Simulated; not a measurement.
Related cells compared by their work function (top / bottom face where they differ).

Cell A: a slab of composition Au9, 9 atoms, hexagonal cell of 2.86 Å (7.1 Å²), symmetry P-3m1, 20.1 Å thick under 15 Å of vacuum, in-plane vectors held at the given values, so it may be strained; planes from bottom to top: Au × 9; a model cell; spin state with PBE: run without spin, k-point mesh 18×18×1.
```xyz
9
Lattice="2.8561 0.0000 0.0000 1.4281 2.4735 0.0000 0.0000 0.0000 34.8447" Properties=species:S:1:pos:R:3 pbc="T T T"
Au     1.4281     0.8245     7.3640
Au     2.8561     1.6490     9.9164
Au     0.0000     0.0000    12.4146
Au     1.4281     0.8245    14.9164
Au     2.8561     1.6490    17.4224
Au     0.0000     0.0000    19.9283
Au     1.4281     0.8245    22.4301
Au     2.8561     1.6490    24.9283
Au     0.0000     0.0000    27.4807
```

Cell B: a slab of composition Au9, 9 atoms, hexagonal cell of 2.88 Å (7.2 Å²), symmetry P-3m1, 19.8 Å thick under 15 Å of vacuum, in-plane vectors held at the given values, so it may be strained; planes from bottom to top: Au × 9; a model cell; spin state with PBE: run without spin, k-point mesh 18×18×1.
```
CELL_PARAMETERS angstrom
      2.88500     0.00000     0.00000
      1.44250     2.49848     0.00000
      0.00000     0.00000    34.84471
ATOMIC_POSITIONS crystal
  Au 0.33333 0.33333 0.21638
  Au 0.66667 0.66667 0.28827
  Au 0.00000 0.00000 0.35870
  Au 0.33333 0.33333 0.42932
  Au 0.66667 0.66667 0.50000
  Au 0.00000 0.00000 0.57068
  Au 0.33333 0.33333 0.64130
  Au 0.66667 0.66667 0.71173
  Au 0.00000 0.00000 0.78362
```

Cell C: a slab of composition Au9, 9 atoms, hexagonal cell of 2.91 Å (7.4 Å²), symmetry P-3m1, 19.5 Å thick under 15 Å of vacuum, in-plane vectors held at the given values, so it may be strained; planes from bottom to top: Au × 9; a model cell; spin state with PBE: run without spin, k-point mesh 18×18×1.
```
Au
1.0
    2.91385     0.00000     0.00000
    1.45692     2.52346     0.00000
    0.00000     0.00000    34.84471
Au
9
Direct
  0.33333   0.33333   0.22069
  0.66667   0.66667   0.29137
  0.00000   0.00000   0.36076
  0.33333   0.33333   0.43034
  0.66667   0.66667   0.50000
  0.00000   0.00000   0.56966
  0.33333   0.33333   0.63924
  0.66667   0.66667   0.70863
  0.00000   0.00000   0.77931
```

All numbers come from an electronic-structure code, plane waves with PAW, the program's default PAW set, cutoff 420 eV. The structures are at rest with PBE, within the held lattices. Neutral cells; Fermi-Dirac smearing of at most 0.10 eV in the solids, energies taken to zero width. No structure search was made; lower ones may exist. The runs are scalar-relativistic, without spin-orbit coupling. Values are for these cell sizes. A dispersion term ran beside these levels; it doesn't touch the electrons. Vacuum level less Fermi level; the slabs are metallic.

Task: What does PBE give for the work function (top / bottom face where they differ) of each cell (eV)?

Result: 
| system | PBE |
|---|---|
| A | 5.32 |
| B | 5.27 |
| C | 5.22 |

With PBE the top face's value is lowest for C and highest for A.
